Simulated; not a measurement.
# Worked sum: formation energy of SnC (zinc blende, F-43m) from the elements

This concerns the formation energy of SnC (zinc blende, F-43m) from the elements. Reaction: C (graphite) + Sn (white tin) → SnC (zinc blende). The sign is products less reactants. The value is per atom of the solid.

SnC (zinc blende, F-43m), 2 atoms in the cell; this is a structure built by hand that this text hasn't matched to a measured one. Conventional cell: a = 5.050 Å, b = 5.050 Å, c = 5.050 Å, α = 90.00°, β = 90.00°, γ = 90.00°.

Method: PAW, neutral cells at 0 K with nuclei at rest, on structures from PBE+D3(BJ). The program runs with its PAW set soft_1. The runs are scalar-relativistic, without spin-orbit coupling.

Total energies of the cells in eV, at zero smearing width. They compare only within one column; the weights balance every element.

| cell | atoms | weight | PBE+D3(BJ) |
|---|---|---|---|
| SnC (zinc blende) | 2 | +4 | -6274.16028 |
| C (graphite) | 4 | −1 | -1004.33948 |
| Sn (white tin) | 2 | −2 | -12049.25877 |

PBE+D3(BJ): 4 × (-6274.16028) − (-1004.33948) − 2 × (-12049.25877) = 6.216 eV; dividing by 8 atoms gives 0.78 eV/atom.

What follows from the PBE+D3(BJ) value: A formula unit of SnC has 2 atoms, so it forms with 0.7770 × 2 = 1.554 eV, or 149.9 kJ/mol at 96.485 kJ/mol per eV.
